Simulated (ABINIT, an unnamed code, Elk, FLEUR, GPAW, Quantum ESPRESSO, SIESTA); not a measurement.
NaBi (P4/mmm, 2 atoms in the cell) computed with different codes at matched settings

Self-consistent single point, at a second geometry (lattice scaled by 0.98). First geometry:

```yaml
crystal:
  lattice:
    - [3.40520, 0.00000, 0.00000]
    - [0.00000, 3.40520, 0.00000]
    - [0.00000, 0.00000, 4.86714]
  atoms:
    - { symbol: Na, position: [0.50000, 0.50000, 0.50000] }
    - { symbol: Bi, position: [0.00000, 0.00000, 0.00000] }
```

Shared settings, as the unnamed code writes them: kpoints.mp_grid.grid = 10 10 7; scf.occupations.method = fermi_dirac; scf.occupations.width = 0.1 eV. Potentials and cutoffs stand in the table.

```
code                                                                                                                                      model  ΔF from the first geometry (meV/atom)  pressure (GPa)           cutoff
----------------  -----------------------------------------------------------------------------------------------------------------------------  -------------------------------------  --------------  ---------------
SIESTA            GGA PBEsol, numerical atomic orbitals DZP, PseudoDojo PBEsol standard norm-conserving potentials (rewritten from UPF to PSML)                                    4.9            1.73      grid 300 Ry
unnamed                                                                                                         PBEsol, PAW files made with PBE                                    6.8            1.79          default
FLEUR                                                                           PBEsol, all-electron FLAPW (FLEUR), scalar-relativistic valence                                    7.4               –  Kmax 3.8 1/bohr
Quantum ESPRESSO                                                                           PBEsol, SSSP 1.1.2 efficiency (PBE) pseudopotentials                                    7.0            1.42            40 Ry
ABINIT                                                           PBEsol, norm-conserving pseudopotentials (PseudoDojo nc-sr-04 PBEsol standard)                                    6.4            1.75            44 Ha
Elk                                           PBEsol, all-electron FP-LAPW, Elk's shipped species files, APW+lo basis with extra local orbitals                                   18.0               –       rgkmax 7.5
GPAW                                                                                      PBEsol, GPAW PAW datasets PBEsol (made by gpaw-setup)                                    6.4            1.76           850 eV
```

A dash marks a value that a program does not give, or that is left out as unsure.

On the unnamed code's run: spin-orbit coupling is off.

The spread over the programs that give each value: ΔF from the first geometry within 13.1 meV/atom; pressure within 0.37 GPa.

SIESTA uses small atom-centred bases, whose incompleteness enters pressures, forces and empty levels differently from a plane-wave cutoff. FLEUR and Elk treat all electrons, but the usual bases taken here (sphere radii, linearisation, local orbitals, empty states) were not tested for convergence, so the values are no reference for the others. The unnamed code's pressure is given at a fixed set of plane waves, as the other plane-wave codes print theirs.

The starting cell comes from a database of computed structures (which also holds hypothetical and non-ambient phases and stackings), without a prior relaxation at this level. For this run, on top of that: lattice scaled by 0.98.

Keys are those of the unnamed code.
